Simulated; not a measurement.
## Computed paths: H vacancy in CsCaH3 (Pm-3m), charge state +1

Defect migration in CsCaH3 (Pm-3m): H vacancy, charge state +1. These are PBE, PAW (plane waves to 420 eV) values and carry that method's errors.

Settings: 40 host sites, the relaxed PBE lattice, a 2×2×2 k-point mesh shifted by half a step, smearing 0.01 eV, spin-restricted, no image-charge correction. Static, classical nuclei. Spin-orbit coupling is left out. The charge state is imposed; whether it is stable for some Fermi level was not computed. Forms of the defect that were not tried may lie lower.

```
Route                                                   Start site over the lowest site run (eV)  Hop (Å)  Forward barrier (eV)  Backward barrier (eV)   Neighbours at the start  Neighbours at the saddle  Saddle order
------------------------------------------------------  ----------------------------------------  -------  --------------------  ---------------------  ------------------------  ------------------------  ------------
one H atom jumps into the vacancy from a nearby H site                                      0.00     3.04                  0.41                   0.41  Ca at 2.28, Ca at 2.37 Å              Ca at 2.14 Å   first order
```

Paths come from climbing-image nudged elastic band runs.
